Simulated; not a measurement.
Start from ZrSiO$_{4}$ (space group I4_1/amd, No. 141; a = 6.6776 Å, c = 6.0239 Å).

(Cell as relaxed with PBE.)

Levels (PAW, earlier PAW set): PBE (420 eV, without spin-orbit coupling); r2SCAN (500 eV, spin-orbit coupling left out).

Each level relaxes its own structure.

| base | PBE | r2SCAN |
|---|---|---|
| volume per atom | 11.19 Å³ | 10.95 Å³ |
| lattice parameter a | 6.678 Å | 6.623 Å |

The change: a hydrostatic pressure of 4.2 GPa.

```
quantity                 PBE   r2SCAN
-------------------  -------  -------
c/a ratio              0.906    0.907
lattice parameter a  6.625 Å  6.577 Å
```

PBE's lattice parameter a lies 0.048 Å above r2SCAN's (0.7 %). Neither level is exact; r2SCAN is the comparison here, not a measurement.

Load acts through the strain it causes; cell and atoms are relaxed under it. Whether these cells are dynamically stable was not tested.
